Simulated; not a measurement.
Subject: the energy of configuration A over configuration B. The value is E(A) − E(B).

Cell A: a slab of composition Si36H12O2 built on Si (diamond, Fd-3m) (100), with 25 atoms on that crystal's sites, 50 atoms, rectangular cell of 11.50 × 7.67 Å (88.2 Å²), symmetry P1 within 0.02 Å, 10.0 Å thick under 15 Å of vacuum, in-plane vectors held at the crystal's; planes from bottom to top: H6 | Si6 × 5 | Si6O2 | H5 | H; foreign atoms: 11 times H bound to 1 Si at 1.50 Å; H bound to 1 Si at 1.49 Å; O bound to 2 Si at 1.65–1.70 Å; O bound to 2 Si at 1.65 Å; spin state with PBE: run without spin, k-point mesh 2×3×1.
```
CELL_PARAMETERS angstrom
     11.50062     0.00000     0.00000
      0.00000     7.66708     0.00000
      0.00000     0.00000    25.10011
ATOMIC_POSITIONS crystal
  Si 0.00833 0.09492 0.36857
  Si 0.17192 0.01366 0.42010
  Si 0.17393 0.25466 0.47697
  Si 0.99903 0.24325 0.52141
  Si 0.99791 0.00578 0.57918
  Si 0.15953 0.09242 0.62950
  Si 0.00600 0.41098 0.36919
  Si 0.17044 0.49309 0.41945
  Si 0.17146 0.75201 0.47228
  Si 0.99804 0.75152 0.52471
  Si 0.98616 0.48861 0.57414
  Si 0.13771 0.40638 0.62763
  Si 0.33621 0.09427 0.37037
  Si 0.50001 0.01292 0.42054
  Si 0.50072 0.25657 0.47607
  Si 0.33933 0.25818 0.53071
  Si 0.33303 0.01209 0.58480
  Si 0.50434 0.07160 0.63281
  Si 0.33561 0.41105 0.37019
  Si 0.50091 0.49549 0.41897
  Si 0.50021 0.75190 0.47333
  Si 0.33389 0.75007 0.53319
  Si 0.30961 0.49372 0.58891
  Si 0.50191 0.37851 0.65513
  Si 0.66236 0.09412 0.36815
  Si 0.83519 0.00947 0.41096
  Si 0.83496 0.24487 0.46941
  Si 0.67183 0.25025 0.52297
  Si 0.66911 0.01099 0.57991
  Si 0.83446 0.09156 0.62900
  Si 0.66489 0.41118 0.36867
  Si 0.83518 0.49086 0.41476
  Si 0.83669 0.75528 0.46485
  Si 0.67632 0.75758 0.52430
  Si 0.68383 0.49895 0.57550
  Si 0.83479 0.40619 0.62920
  H  0.01996 0.02925 0.31240
  H  0.15443 0.02740 0.68590
  H  0.01227 0.47906 0.31313
  H  0.13239 0.47815 0.68315
  H  0.33687 0.02511 0.31435
  H  0.51174 0.97534 0.68489
  H  0.33510 0.47902 0.31403
  H  0.54692 0.40607 0.71036
  H  0.65054 0.02981 0.31186
  H  0.83543 0.02335 0.68511
  H  0.65958 0.47846 0.31249
  H  0.84215 0.48403 0.68399
  O  0.37051 0.46271 0.65001
  O  0.56551 0.51345 0.61304
```

Cell B: a slab of composition Si36H12O2 built on Si (diamond, Fd-3m) (100), with 24 atoms on that crystal's sites, 50 atoms, rectangular cell of 11.50 × 7.67 Å (88.2 Å²), symmetry P1 within 0.02 Å, 10.8 Å thick under 16 Å of vacuum, in-plane vectors held at the crystal's; planes from bottom to top: H6 | Si6 × 6 | H6O | O; foreign atoms: 12 times H bound to 1 Si at 1.50 Å; O2 with no bond to the solid, its nearest Si at 3.53 Å, with H atoms of the surface nearer; spin state with PBE: parallel moments, net moment 2.0 μB a cell, k-point mesh 2×3×1.
```
H6OSi18
1.0
   11.50062     0.00000     0.00000
    0.00000     7.66708     0.00000
    0.00000     0.00000    26.54804
Si H O
36 12 2
Direct
  0.00129   0.08669   0.34954
  0.16780   0.00426   0.39542
  0.16783   0.24517   0.44877
  0.00064   0.24514   0.49642
  0.00070   0.00419   0.54970
  0.16688   0.08693   0.59562
  0.00128   0.40365   0.34954
  0.16779   0.48607   0.39542
  0.16784   0.74515   0.44557
  0.00076   0.74514   0.49962
  0.00070   0.48608   0.54969
  0.16685   0.40325   0.59562
  0.33427   0.08670   0.34959
  0.50073   0.00428   0.39544
  0.50061   0.24517   0.44880
  0.33418   0.24516   0.49708
  0.33429   0.00388   0.55047
  0.50178   0.08695   0.59556
  0.33427   0.40363   0.34959
  0.50074   0.48605   0.39543
  0.50072   0.74515   0.44556
  0.33430   0.74511   0.50013
  0.33430   0.48639   0.55050
  0.50180   0.40324   0.59556
  0.66725   0.08669   0.34956
  0.83428   0.00410   0.39500
  0.83425   0.24515   0.44827
  0.66785   0.24514   0.49642
  0.66797   0.00413   0.54968
  0.83431   0.08669   0.59556
  0.66726   0.40365   0.34955
  0.83428   0.48622   0.39501
  0.83431   0.74516   0.44516
  0.66785   0.74515   0.49959
  0.66797   0.48615   0.54967
  0.83431   0.40363   0.59556
  0.00197   0.02008   0.29631
  0.16486   0.02228   0.64899
  0.00194   0.47025   0.29630
  0.16471   0.46777   0.64901
  0.33429   0.01981   0.29639
  0.50377   0.02248   0.64895
  0.33428   0.47051   0.29638
  0.50392   0.46760   0.64897
  0.66653   0.02008   0.29632
  0.83427   0.01980   0.64876
  0.66656   0.47025   0.29632
  0.83429   0.47053   0.64876
  0.34587   0.74454   0.66037
  0.29928   0.74167   0.70166
```

All numbers come from an electronic-structure code, plane waves with PAW, the program's default PAW set, cutoff 420 eV, 500 eV for r2SCAN. The structures are at rest with PBE+D3(BJ), within the held lattices; other levels are single points on them. HSE06 runs on coarser k-point meshes, mended by the PBE difference between the two meshes. Neutral cells; Fermi-Dirac smearing of at most 0.05 eV in the solids, energies taken to zero width. The lattices are those relaxed with PBE+D3(BJ) or held as stated, so at other levels the solids can be strained, which adds to the spread. Larger cells are relaxed from a start prepared with the learned potential CHGNet, on a coarser mesh till forces fall under 0.03 eV/Å, which some starts already meet. A dispersion term (D3(BJ), or D4 for r2SCAN) was computed beside these levels and is taken off wherever the name lacks it. Nuclei at rest; no vibrational terms. The structures are the rest points that the relaxations reached, not proven lowest. Spin states are those reached from the starting moments, not proven ground states. Values are for these cell sizes.

Task: What value does r2SCAN+D4 give?

Result: -6.94 eV for A less B, so A lies lower.

Task: What do the other levels give, and how wide is the spread?

Result: 
| Level | value (eV) | less r2SCAN+D4 |
|---|---|---|
| PBE | -6.38 | 0.56 |
| PBE+D3(BJ) | -6.43 | 0.51 |
| r2SCAN | -6.89 | 0.05 |
| HSE06 | -6.69 | 0.25 |

The levels shown span 0.56 eV, from r2SCAN+D4 (-6.94) to PBE (-6.38).
